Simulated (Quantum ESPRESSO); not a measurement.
```
La
1.0
    3.83541     0.00000     0.00000
   -1.91771     3.32156     0.00000
    0.00000     0.00000    23.03100
La
4
Direct
  0.00156   0.99889   0.69720
  0.99717   0.00729   0.43265
  0.33261   0.66700   0.30413
  0.66865   0.32682   0.56602
```

Method of the run: PBE, GBRV 1.5 ultrasoft (PBE) pseudopotentials (plane waves; Quantum ESPRESSO).

The set-up and first iterations of a Quantum ESPRESSO log for a (001) slab of La (cut from a parent of space group no. 194; 4 atoms in the cell):

```
     G-vector sticks info
     --------------------
     sticks:   dense  smooth     PW     G-vecs:    dense   smooth      PW
     Sum         733     583    163                94707    67777   10673

     bravais-lattice index     =            0
     lattice parameter (alat)  =       7.2479  a.u.
     unit-cell volume          =    1979.9948 (a.u.)^3
     number of atoms/cell      =            4
     number of atomic types    =            1
     number of electrons       =        44.00
     number of Kohn-Sham states=           26
     kinetic-energy cutoff     =      40.0000  Ry
     charge density cutoff     =     200.0000  Ry
     scf convergence threshold =      1.0E-09
     mixing beta               =       0.2000
     number of iterations used =            8  local-TF  mixing
     Exchange-correlation= SLA  PW   PBE  PBE
                           (   1   4   3   4   0   0   0)

     crystal axes: (cart. coord. in units of alat)
   [... lines left out ...]
         1        La     tau(   1) = (   0.0021205  -0.0009639   4.1865740  )
         2        La     tau(   2) = (  -0.0064730   0.0063151   2.5979900  )
         3        La     tau(   3) = (  -0.0008900   0.5776424   1.8262432  )
         4        La     tau(   4) = (   0.5052430   0.2830309   3.3988303  )

   Crystallographic axes

     site n.     atom                  positions (cryst. coord.)
         1        La     tau(   1) = (  0.0015640 -0.0011130  0.6972010  )
         2        La     tau(   2) = ( -0.0028270  0.0072920  0.4326500  )
         3        La     tau(   3) = (  0.3326120  0.6670040  0.3041290  )
         4        La     tau(   4) = (  0.6686510  0.3268160  0.5660160  )

     number of k points=    52  Gaussian smearing, width (Ry)=  0.0200
                       cart. coord. in units 2pi/alat
        k(    1) = (   0.0000000   0.0000000   0.0000000), wk =   0.0200000
        k(    2) = (   0.0000000   0.1154701   0.0000000), wk =   0.0400000
        k(    3) = (   0.0000000   0.2309401   0.0000000), wk =   0.0400000
   [... 49 lines left out ...]

     Dense  grid:    94707 G-vectors     FFT dimensions: (  36,  36, 200)

     Smooth grid:    67777 G-vectors     FFT dimensions: (  30,  30, 180)

     Initial potential from superposition of free atoms

     starting charge      43.8717, renormalised to      44.0000

     negative rho (up, down):  2.782E-01 0.000E+00
     Self-consistent Calculation

     iteration #  1     ecut=    40.00 Ry     beta= 0.20

---- Real-time Memory Report at c_bands before calling an iterative solver
           876 MiB given to the printing process from OS
           240 MiB allocation reported by mallinfo(arena+hblkhd)
------------------

     negative rho (up, down):  2.643E-01 0.000E+00

     total energy              =    -410.36583266 Ry
     estimated scf accuracy    <       2.55590958 Ry

     iteration #  2     ecut=    40.00 Ry     beta= 0.20

---- Real-time Memory Report at c_bands before calling an iterative solver
          1105 MiB given to the printing process from OS
           279 MiB allocation reported by mallinfo(arena+hblkhd)
------------------

     negative rho (up, down):  1.758E-01 0.000E+00

     total energy              =    -410.03943327 Ry
     estimated scf accuracy    <       2.11866074 Ry

     iteration #  3     ecut=    40.00 Ry     beta= 0.20

---- Real-time Memory Report at c_bands before calling an iterative solver
          1107 MiB given to the printing process from OS
           281 MiB allocation reported by mallinfo(arena+hblkhd)
------------------

     negative rho (up, down):  2.195E-01 0.000E+00

     total energy              =    -410.19421740 Ry
     estimated scf accuracy    <       0.42155995 Ry
```

**Question.** How does the run end?

**Answer.** The run converged in 38 iterations. Its thresholds were met; that alone does not show that basis and mesh suffice. Warnings to mind: c_bands:  1 eigenvalues not converged. It ends on: free energy E − TS -5581.0555 eV; Fermi level (on the code's own zero) 4.31 eV; pressure averaged over the cell with its vacuum -0.86 GPa; largest force (vector length) 0.216 eV/Å. The log goes on:

```
   [... 33 blocks of this kind left out ...]

     iteration # 37     ecut=    40.00 Ry     beta= 0.20

---- Real-time Memory Report at c_bands before calling an iterative solver
          1122 MiB given to the printing process from OS
           295 MiB allocation reported by mallinfo(arena+hblkhd)
------------------

     negative rho (up, down):  2.088E-01 0.000E+00

     total energy              =    -410.20001431 Ry
     estimated scf accuracy    <          1.5E-09 Ry

     iteration # 38     ecut=    40.00 Ry     beta= 0.20

---- Real-time Memory Report at c_bands before calling an iterative solver
          1122 MiB given to the printing process from OS
           295 MiB allocation reported by mallinfo(arena+hblkhd)
------------------

     negative rho (up, down):  2.088E-01 0.000E+00
     End of self-consistent calculation

     the Fermi energy is     4.3109 ev

!    total energy              =    -410.20001431 Ry
     estimated scf accuracy    <          5.6E-10 Ry
     smearing contrib. (-TS)   =      -0.02058377 Ry
     internal energy E=F+TS    =    -410.17943054 Ry

     convergence has been achieved in  38 iterations

     negative rho (up, down):  2.088E-01 0.000E+00

     Forces acting on atoms (cartesian axes, Ry/au):

     atom    1 type  1   force =     0.00018040   -0.00028678   -0.00774571
     atom    2 type  1   force =     0.00075247   -0.00077731   -0.00752653
     atom    3 type  1   force =    -0.00032536    0.00036175    0.00692386
     atom    4 type  1   force =    -0.00060751    0.00070233    0.00834837

     Total force =     0.015384     Total SCF correction =     0.000035

     negative rho (up, down):  2.088E-01 0.000E+00
          total   stress  (Ry/bohr**3)                   (kbar)     P=       -8.62
  -0.00006707  -0.00000056   0.00000022           -9.87       -0.08        0.03
  -0.00000056  -0.00006840  -0.00000066           -0.08      -10.06       -0.10
   0.00000022  -0.00000066  -0.00004027            0.03       -0.10       -5.92

   JOB DONE.
```

For comparison: a first run was changed to give this one (atoms moved at random), and from it to this one the free energy falls by 2.6 meV/atom and the largest force goes from 0.316 to 0.216 eV/Å.

The starting cell comes from a database of computed structures (which also holds hypothetical and non-ambient phases and stackings), without a prior relaxation at this level. The slab is cut from that crystal, and its faces are unrelaxed. Its lattice was rescaled in the plane by a random factor within 2.5 % of one. For this run, on top of that: atoms moved at random. The two faces of this cut differ, and no dipole correction was used.

The run was DFT, PBE, plane waves, GBRV 1.5 ultrasoft (PBE) pseudopotentials. Main settings of its input:

- ecutwfc: 40 Ry
- ecutrho: 200 Ry
- occupations: smearing
- smearing: gauss
- degauss: 0.019992 Ry
- mixing_mode: local-TF
- potentials: {La: la_pbe_v1.uspp.F.UPF}
- K_POINTS: automatic 10 10 1 0 0 0
- conv_thr: 1e-09 Ry
- mixing_beta: 0.2
